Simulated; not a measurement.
Structures of equal composition on the (000-1) surface of 4H silicon carbide (C plane on top): (√3x√3)R30° Ag adatom at H3; (√3x√3)R30° Ag adatom at T4. The slabs share one bottom face, and each structure is named by its start. These are constructed structures in small cells; real faces may alloy, dewet or reconstruct in larger ones, and not all known structures of the face are among them. Slabs of about 11 Å, Fermi-Dirac smearing of 0.025 eV. Bottom of the slabs: H caps. Relaxed from the named starts with such symmetry as they have, on meshes of like density; energies extrapolated to zero smearing; spin only where a row says so; no spin-orbit coupling, no U. Brackets mark spin-polarised runs, whose order is one that fits the cell. Where a second, spin-polarised start was run, the lower counts.

These are r2SCAN, at the PBE geometry (plane waves to 500 eV, PAW) values and carry that method's errors. Both structures were run without spin polarisation only; their partly filled surface bands could carry magnetic moments, which might change the order.

**Question.** Put the candidates in order of energy per 1x1 cell, lowest first, for r2SCAN without spin polarisation, at the PBE geometry.

**Answer.** (√3x√3)R30° Ag adatom at H3 (0.000 eV, no gap on the mesh), (√3x√3)R30° Ag adatom at T4 (0.046 eV, no gap on the mesh)
